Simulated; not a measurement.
Consider PbF₂ in the fluorite structure (space group Fm-3m, No. 225; a = 5.921 Å).

Levels (PAW): r2SCAN (500 eV, no spin-orbit coupling); HSE06 (420 eV, no spin-orbit coupling).

Its gap is 4.93 eV with r2SCAN and 5.73 eV with HSE06.

One thing is altered: Ge replaces 50.0 % of the Pb, ordered in a cell of 6 atoms (a hypothetical cell, P4/mmm). Cell and atoms are relaxed, but the symmetry stays P4/mmm, which keeps Ge at the centre of its fluorine cage; off-centre shifts driven by its lone pair, which could change the gap, are not included.

With r2SCAN the gap becomes 4.16 eV.

Task: If the HSE06 correction stayed the same, what would the HSE06 gap be, and what does the HSE06 run give?

Result: A rigid correction of +0.80 eV gives 4.96 eV. The HSE06 run gives 5.07 eV, so the correction itself changes by +0.11 eV.

Single points use the geometry relaxed with r2SCAN. HSE06 gaps are upper bounds (no full band path). Each cell is one ordered arrangement of few atoms, which overstates ordering effects compared with a random alloy. With Pb present, leaving out spin-orbit coupling can change the band edges. No phonon test of stability was made.
